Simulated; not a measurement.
## Ru vacancy + Re on the Ru site (V_Ru+Re_Ru) (hcp Ru host)

All values below come from PBE, PAW (plane waves to 420 eV). Cell and caveats: 48-site cell; 4×4×4 shifted k-points; start: the Ru site; Ru 2.72 Å away; no spin–orbit coupling; not converged in cell size; the relaxation kept the symmetry of the starting site; relaxed from one start, so a lower configuration may exist; flagged in the runs: a host that isn't quite at rest in this cell.

Neighbours after relaxation, in Å: of the emptied site: Ru 2.63, Ru 2.63, Ru 2.63, Ru 2.63, Ru 2.63, Ru 2.63, Ru 2.70, Re 2.70 (the shell may go on); of the Re atom: Ru 2.65, Ru 2.65, Ru 2.67, Ru 2.67, Ru 2.67, Ru 2.67, Ru 2.70, Ru 2.73 (the shell may go on).

Formation energies E_f are those of the neutral cell. Chemical conditions: host crystal and elements as references (Δμ(Ru) = 0.00 eV, Δμ(Re) = 0.00 eV; Re taken from its element, since no compound that bounds it was computed at this level; only phases computed here count, gases as isolated molecules at 0 K). Reference phases: Re: hcp Re, Ru: hcp Ru.

```tsv
charge	moment (μB)	largest move off a lattice site (Å)	E_f, host crystal and elements as references (eV)
0	not spin-polarised	0.04	2.55
```

Flagged in the runs: a host that isn't quite at rest in this cell.

All states together cost around 50 core-minutes (rough).
